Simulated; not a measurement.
**The (10-13) surface of hcp Lu in its 1x1 cell, outermost plane spacing 1.30 Å in the ideal cut**

Calculation: PBE (plane waves to 420 eV, PAW).

Slab: 14 atoms, 10.7 Å thick at the start; k 11x4x1, smearing 0.1 eV, dipole-corrected; all atoms relaxed; held to the part of the start's symmetry that mesh and held atoms allow; no spin, no spin-orbit, no U.

The surface energy (mean of both faces) comes out as 1.20 J/m², the surface energy before relaxation is 1.24 J/m² and the work function of the top face is 3.10 eV. The energy released by relaxation is 0.19 eV. The cost is around 30 core-minutes (rough).
